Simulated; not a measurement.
**(Al,Mg,Ti)N: Al14MgTiN16**

A 64-atom cell of (Al,Mg,Ti)N started in the wurtzite structure, site fractions Al 0.875, Mg 0.062, Ti 0.062, short-range order -0.03 in the first shell of the mixed sites (0 is random, a negative value favours unlike neighbours), space group P1 at the end.

All values below come from PBE (plane waves to 420 eV, PAW). Spin–orbit coupling is left out; the runs are not spin-polarised; PBE gaps are too small against experiment. Its k-point mesh 3×3×3, Fermi–Dirac width 0.01 eV.

| Property | Value |
|---|---|
| volume per atom | 10.88 Å³ |
| Al–N bonds | 1.910 Å on average, from 1.813 to 1.977 (112) |
| N–Ti bonds | 1.933 Å on average, from 1.883 to 1.953 (8) |
| Mg–N bonds | 2.057 Å on average, from 2.013 to 2.107 (8) |
| PBE gap over the mesh and listed points off it | 2.78 eV |

```yaml
crystal:
  lattice:
    - [1.57917, -8.21354, -5.03047]
    - [-1.58404, 8.21502, -5.03441]
    - [7.89969, 2.73528, 5.03583]
  atoms:
    - { symbol: Al, position: [0.58747, 0.25594, 0.33626] }
    - { symbol: Al, position: [0.33182, 0.37536, 0.20842] }
    - { symbol: Al, position: [0.83668, 0.87287, 0.21284] }
    - { symbol: Al, position: [0.33160, 0.87092, 0.70682] }
    - { symbol: Al, position: [0.58514, 0.50626, 0.58249] }
    - { symbol: Al, position: [0.08062, 0.00089, 0.58215] }
    - { symbol: Al, position: [0.33433, 0.62498, 0.45821] }
    - { symbol: Al, position: [0.83525, 0.12442, 0.46194] }
    - { symbol: Al, position: [0.07932, 0.74709, 0.33110] }
    - { symbol: Ti, position: [0.58833, 0.00349, 0.08417] }
    - { symbol: Al, position: [0.32992, 0.12592, 0.95580] }
    - { symbol: Al, position: [0.58228, 0.74765, 0.82806] }
    - { symbol: Al, position: [0.08307, 0.25086, 0.83310] }
    - { symbol: Al, position: [0.84071, 0.37938, 0.71097] }
    - { symbol: Al, position: [0.08448, 0.49952, 0.08173] }
    - { symbol: Mg, position: [0.83497, 0.62739, 0.95847] }
    - { symbol: Mg, position: [0.16476, 0.00067, 0.16394] }
    - { symbol: Al, position: [0.92170, 0.12997, 0.04245] }
    - { symbol: Al, position: [0.41659, 0.62193, 0.04045] }
    - { symbol: Al, position: [0.91710, 0.62576, 0.54231] }
    - { symbol: Al, position: [0.16227, 0.25146, 0.41301] }
    - { symbol: Al, position: [0.66602, 0.74819, 0.41515] }
    - { symbol: Al, position: [0.92251, 0.38042, 0.29408] }
    - { symbol: Al, position: [0.41907, 0.87262, 0.29552] }
    - { symbol: Al, position: [0.66650, 0.50023, 0.16562] }
    - { symbol: Al, position: [0.16287, 0.74820, 0.91184] }
    - { symbol: Al, position: [0.91621, 0.87428, 0.78798] }
    - { symbol: Al, position: [0.16655, 0.49962, 0.66653] }
    - { symbol: Al, position: [0.66926, 0.99818, 0.66785] }
    - { symbol: Ti, position: [0.42213, 0.12970, 0.54367] }
    - { symbol: Al, position: [0.66884, 0.25496, 0.92003] }
    - { symbol: Al, position: [0.41537, 0.37557, 0.79405] }
    - { symbol: N, position: [0.41203, 0.06346, 0.34597] }
    - { symbol: N, position: [0.14065, 0.19803, 0.21142] }
    - { symbol: N, position: [0.63889, 0.68265, 0.20758] }
    - { symbol: N, position: [0.14240, 0.68209, 0.70549] }
    - { symbol: N, position: [0.39078, 0.31252, 0.58269] }
    - { symbol: N, position: [0.89143, 0.80797, 0.57816] }
    - { symbol: N, position: [0.14373, 0.43709, 0.46077] }
    - { symbol: N, position: [0.64427, 0.93288, 0.45984] }
    - { symbol: N, position: [0.89067, 0.55605, 0.33527] }
    - { symbol: N, position: [0.39615, 0.81139, 0.08478] }
    - { symbol: N, position: [0.14011, 0.92857, 0.94176] }
    - { symbol: N, position: [0.39221, 0.56025, 0.83295] }
    - { symbol: N, position: [0.89376, 0.06080, 0.83388] }
    - { symbol: N, position: [0.64847, 0.18563, 0.71353] }
    - { symbol: N, position: [0.88981, 0.30874, 0.08382] }
    - { symbol: N, position: [0.62611, 0.41919, 0.95664] }
    - { symbol: N, position: [0.47365, 0.30664, 0.16819] }
    - { symbol: N, position: [0.22704, 0.43375, 0.04086] }
    - { symbol: N, position: [0.72730, 0.93276, 0.04081] }
    - { symbol: N, position: [0.22878, 0.93599, 0.54468] }
    - { symbol: N, position: [0.47497, 0.55979, 0.41451] }
    - { symbol: N, position: [0.97503, 0.06148, 0.41761] }
    - { symbol: N, position: [0.22545, 0.68279, 0.29181] }
    - { symbol: N, position: [0.73024, 0.18777, 0.29592] }
    - { symbol: N, position: [0.97400, 0.80887, 0.18230] }
    - { symbol: N, position: [0.47453, 0.05705, 0.91424] }
    - { symbol: N, position: [0.22166, 0.18363, 0.78838] }
    - { symbol: N, position: [0.47469, 0.81048, 0.66561] }
    - { symbol: N, position: [0.97553, 0.30781, 0.66514] }
    - { symbol: N, position: [0.72598, 0.43512, 0.54451] }
    - { symbol: N, position: [0.98735, 0.55498, 0.91485] }
    - { symbol: N, position: [0.71859, 0.68911, 0.77902] }
```
